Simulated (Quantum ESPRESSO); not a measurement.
Quantum ESPRESSO run on Nb6AlSb (Pm-3, 8 atoms in the cell): self-consistent single point.

Method: PBEsol, PseudoDojo standard norm-conserving (PBESOL) pseudopotentials (plane waves; Quantum ESPRESSO).

```yaml
crystal:
  lattice:
    - [5.26429, 0.00000, 0.00000]
    - [0.00000, 5.26429, 0.00000]
    - [0.00000, 0.00000, 5.26429]
  atoms:
    - { symbol: Al, position: [0.50000, 0.50000, 0.50000] }
    - { symbol: Nb, position: [0.00000, 0.50000, 0.75029] }
    - { symbol: Nb, position: [0.00000, 0.50000, 0.24971] }
    - { symbol: Nb, position: [0.75029, 0.00000, 0.50000] }
    - { symbol: Nb, position: [0.24971, 0.00000, 0.50000] }
    - { symbol: Nb, position: [0.50000, 0.75029, 0.00000] }
    - { symbol: Nb, position: [0.50000, 0.24971, 0.00000] }
    - { symbol: Sb, position: [0.00000, 0.00000, 0.00000] }
```

Reference input (self-consistent single point, DFT, PBEsol, plane waves, PseudoDojo standard norm-conserving (PBESOL) pseudopotentials): ecutwfc = 85 Ry; occupations = smearing; smearing = cold; degauss = 0.0099958 Ry; potentials = {Al: Al.upf, Nb: Nb.upf, Sb: Sb.upf}; K_POINTS = automatic 4 4 4 0 0 0; conv_thr = 1e-10 Ry. This run's input differs from it in these lines:

```diff
@@ -16,3 +16,3 @@
     smearing = 'cold',
-    degauss = 0.0099958,
+    degauss = 0.02205,
 /
```

Log, with long lists cut:

```
     Self-consistent Calculation

     iteration #  1     ecut=    85.00 Ry     beta= 0.70

     Threshold (ethr) on eigenvalues was too large:
     Diagonalizing with lowered threshold

     total energy              =    -933.12056492 Ry
     estimated scf accuracy    <       0.68844555 Ry

     iteration #  2     ecut=    85.00 Ry     beta= 0.70

     total energy              =    -933.23675920 Ry
     estimated scf accuracy    <       0.32278505 Ry

     iteration #  3     ecut=    85.00 Ry     beta= 0.70

     total energy              =    -933.31481730 Ry
     estimated scf accuracy    <       0.05422433 Ry

   [... 5 blocks of this kind left out ...]

     iteration #  9     ecut=    85.00 Ry     beta= 0.70

     total energy              =    -933.32881811 Ry
     estimated scf accuracy    <          5.0E-09 Ry

     iteration # 10     ecut=    85.00 Ry     beta= 0.70
     End of self-consistent calculation

     the Fermi energy is    16.3957 ev

!    total energy              =    -933.32881811 Ry
     estimated scf accuracy    <          9.6E-11 Ry
     smearing contrib. (-TS)   =       0.00572713 Ry
     internal energy E=F+TS    =    -933.33454525 Ry

     convergence has been achieved in  10 iterations

     Forces acting on atoms (cartesian axes, Ry/au):

     atom    1 type  1   force =     0.00000000    0.00000000    0.00000000
     atom    2 type  2   force =     0.00000000    0.00000000   -0.00606897
     atom    3 type  2   force =     0.00000000    0.00000000    0.00606897
     atom    4 type  2   force =    -0.00606897    0.00000000    0.00000000
     atom    5 type  2   force =     0.00606897    0.00000000    0.00000000
   [... lines left out ...]

     Total force =     0.014866     Total SCF correction =     0.000031

          total   stress  (Ry/bohr**3)                   (kbar)     P=      -67.40
  -0.00045815   0.00000000   0.00000000          -67.40        0.00        0.00
   0.00000000  -0.00045815   0.00000000            0.00      -67.40        0.00
   0.00000000   0.00000000  -0.00045815            0.00        0.00      -67.40

   JOB DONE.
```

The run converged in 10 iterations. Against the reference run the free energy rises by 3.0 meV/atom, the pressure moves little (-6.73 to -6.74 GPa) and the largest force goes from 0.024 to 0.156 eV/Å, with the forces on the Nb atoms reversing direction. Both runs use the same coarse 4×4×4 k-mesh, and no denser mesh was tried, so these shifts may partly reflect the k-point sampling of this metal.

The starting cell comes from a database of computed structures (which also holds hypothetical and non-ambient phases and stackings), without a prior relaxation at this level. Spin polarisation is off. With a pressure of about -7 GPa the cell is away from its equilibrium volume at this level.

Cost on one core of a shared machine: roughly 2 min.
